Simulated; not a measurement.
**Pressure series in YNi2B2C**

Take YNi$_{2}$B$_{2}$C (space group I4/mmm, No. 139; a = 3.5015 Å, c = 10.3301 Å; non-magnetic; a cell from a computed database, its experimental status unchecked) as the base.

Cell and atoms are relaxed at each pressure.

The values are results of PBEsol, without spin-orbit coupling, not measurements.

Notes on the quantities. enthalpy: H = E + PV relative to the base's energy.

| variant | enthalpy | volume per atom |
|---|---|---|
| base | – | 10.55 Å³ |
| pressure −2 GPa | -0.13 eV/atom | ? |
| pressure −1 GPa | -0.07 eV/atom | 10.61 Å³ |
| pressure 0.3 GPa | +0.02 eV/atom | 10.54 Å³ |
| pressure 0.7 GPa | +0.05 eV/atom | 10.52 Å³ |
| pressure 1.5 GPa | +0.10 eV/atom | 10.48 Å³ |
| pressure 3 GPa | +0.20 eV/atom | 10.40 Å³ |
| pressure 5 GPa | +0.33 eV/atom | ? |
| pressure 7.5 GPa | +0.49 eV/atom | 10.19 Å³ |
| pressure 10 GPa | +0.64 eV/atom | 10.09 Å³ |

Question: Complete the table.

Answer: 
- pressure −2 GPa, volume per atom: 10.66 Å³
- pressure 5 GPa, volume per atom: 10.31 Å³

Load acts through the strain it causes; cell and atoms are relaxed under it. Stability against distortions was not tested. No other phases were tried under pressure. Seeded moments were not kept for the base. The final runs are not spin-polarised. An odd electron count without spin: YNi2B2C.
